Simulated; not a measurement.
Terminations of the (001) surface of zinc-blende GaP, measured from the surface '(2x2) P dimers with two H each'. Atoms come from or go to: Ga: alpha gallium, H: ½ H2(g), P: black phosphorus. ΔE is the energy of forming the row's surface from that one (negative: energy is gained with these reservoirs; both elements at once aren't in equilibrium with GaP, so where the Ga content differs, ΔE also holds part of the compound's heat of formation and doesn't by itself rank the surfaces' stability on the crystal); the vacuum level's shift is aligned on the shared bottom. No zero-point or thermal terms. These are constructed structures in small cells; real faces may alloy, dewet or reconstruct in larger ones, and not all known structures of the face are among them. Slabs of about 14 Å, Fermi-Dirac smearing of 0.025 eV. Bottom of the slabs: anion dimers, one H a dimer. Relaxed from the named starts with such symmetry as they have, on meshes of like density; energies extrapolated to zero smearing; spin only where a row says so; no spin-orbit coupling, no U. Brackets mark spin-polarised runs, whose order is one that fits the cell. A dash marks a value that is undefined for that row (no clear gap, or no work function of a gapped slab) or was not read reliably on its mesh.

All values below come from PBE (plane waves to 420 eV, PAW).

```csv
surface,atoms added per 1x1,ΔE per 1x1 (eV),slab gap (eV),shift of the vacuum level (eV)
c(4x4): three mixed Ga-P ad-dimers on a full P plane,"+0.375 Ga, -1 H, +0.375 P",0.03,1.20,0.26
(2x2) P dimers with two H each (1 P–P bonds broke; like top atoms buckled by 0.9 Å),none,0.00,–,0.00
c(4x4): three P ad-dimers on a full P plane,"-1 H, +0.75 P",0.19,1.16,0.87
(2x4) single P dimer on a full Ga plane,"-1 H, -0.75 P",[?],–,0.18
(2x4) single Ga dimer on a full Ga plane,"+0.25 Ga, -1 H, -1 P",0.85,–,-0.39
(2x4) mixed Ga-P dimer on a full Ga plane,"+0.125 Ga, -1 H, -0.875 P",[?],–,-0.08
α(2x4): two P dimers and two Ga-Ga bonds,"-1 H, -0.5 P",0.62,–,0.56
```

Question: What belongs in the gaps?

Answer: 
- (2x4) single P dimer on a full Ga plane, ΔE per 1x1 (eV): 0.74
- (2x4) mixed Ga-P dimer on a full Ga plane, ΔE per 1x1 (eV): 0.73
